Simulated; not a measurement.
A structure of alpha-tellurene on alpha-tellurene on alpha-tellurene off equilibrium:

```
CELL_PARAMETERS angstrom
      4.15842     0.00000     0.00000
     -2.07921     3.60130     0.00000
      0.00000     0.00000    35.23000
ATOMIC_POSITIONS crystal
  Te 0.66667 0.33333 0.25546
  Te 0.00000 0.00000 0.30765
  Te 0.33333 0.66667 0.35983
  Te 0.33333 0.66667 0.44782
  Te 0.00000 0.00000 0.50001
  Te 0.66667 0.33333 0.55219
  Te 0.66667 0.33333 0.64018
  Te 0.00000 0.00000 0.69236
  Te 0.33333 0.66667 0.74455
```

These are PBE+D3(BJ) (plane waves to 420 eV, PAW) values and carry that method's errors. No spin–orbit coupling. Its k-point mesh 9×9×1, Fermi–Dirac width 0.01 eV. A dipole correction is on.

Task: What forces act on the atoms (eV/Å, in the order given)?

Result: 
```json
[
 {"atom": "Te1", "Fx": "0.000", "Fy": "0.000", "Fz": "0.024"},
 {"atom": "Te2", "Fx": "0.000", "Fy": "0.000", "Fz": "-0.336"},
 {"atom": "Te3", "Fx": "0.000", "Fy": "0.000", "Fz": "-0.323"},
 {"atom": "Te4", "Fx": "0.000", "Fy": "0.000", "Fz": "0.283"},
 {"atom": "Te5", "Fx": "0.000", "Fy": "0.000", "Fz": "0.000"},
 {"atom": "Te6", "Fx": "0.000", "Fy": "0.000", "Fz": "-0.284"},
 {"atom": "Te7", "Fx": "0.000", "Fy": "0.000", "Fz": "0.323"},
 {"atom": "Te8", "Fx": "0.000", "Fy": "0.000", "Fz": "0.336"},
 {"atom": "Te9", "Fx": "0.000", "Fy": "0.000", "Fz": "-0.024"}
]
```
